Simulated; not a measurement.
Band offset of InP/ZnSe (001) on InP by the potential line-up, from a (001) superlattice of 6 double layers of InP and 6 of ZnSe (both in the zinc blende type), in-plane lattice that of InP; at each interface one plane holds the two anions half and half, in a 2x1 pattern; the cell holds Se12P12In12Zn12. Offsets are the edge of ZnSe less that of InP.

Methods: PBE (plane waves to 420 eV, PAW); HSE06 (plane waves to 420 eV, PAW). Geometries and values that name no level are of the first. Spin–orbit coupling is left out; PBE gaps are too small against experiment. Its k-point mesh 3×6×1, Fermi–Dirac width 0.01 eV. HSE06 ran on meshes of its own (5×5×4); its edges and gaps are taken over the mesh and over extra points off it, mostly where PBE has its edges.

| quantity (eV) | InP | ZnSe |
|---|---|---|
| valence edge over the bulk's mean potential (HSE06) | 2.807 | 0.669 |
| conduction edge over the same (HSE06) | 3.991 | 2.585 |

In the superlattice the mean electrostatic potential energy in ZnSe lies +1.972 eV against that in InP (PBE).

Q: Work out the offsets and the type of alignment.

A: Valence: 0.669 − (2.807) + (+1.972) = -0.166 eV. Conduction: 2.585 − (3.991) + (+1.972) = +0.566 eV. The junction is type I (straddling).
